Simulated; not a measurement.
Cr on the Al site (Cr_Al) in corundum: one set of geometries, relaxed with PBE, evaluated (PAW, plane waves to 420 eV, 500 eV under r2SCAN) with PBE, r2SCAN.

Set-up: 120-site cell; 2×2×2 Γ-centred k-points; start: the Al site; charged states image-corrected; no Hubbard U; finite-size errors of tenths of an eV; flagged in the runs: a host whose relaxation on this sampling wasn't shown to rest.

```tsv
quantity	PBE	r2SCAN
host gap (eV)	5.85	6.73
ε(+1/0) above the VBM (eV)	1.24	1.05
ε(0/−1) above the VBM (eV)	5.06	5.32
largest moment on one atom at charge +1 (μB)	1.61	1.68
neutral formation energy against fcc Al, bcc Cr, antiferromagnetic (eV)	2.84	2.30
largest moment on one atom at charge 0 (μB)	2.35	2.40
largest moment on one atom at charge −1 (μB)	2.97	3.04
```

PBE narrows the gap by 0.88 eV against r2SCAN, the highest level run, and shifts the two levels in opposite directions: measured from the valence-band maximum, ε(+1/0) lies higher in PBE and ε(0/−1) lower.

The program is an electronic-structure code.
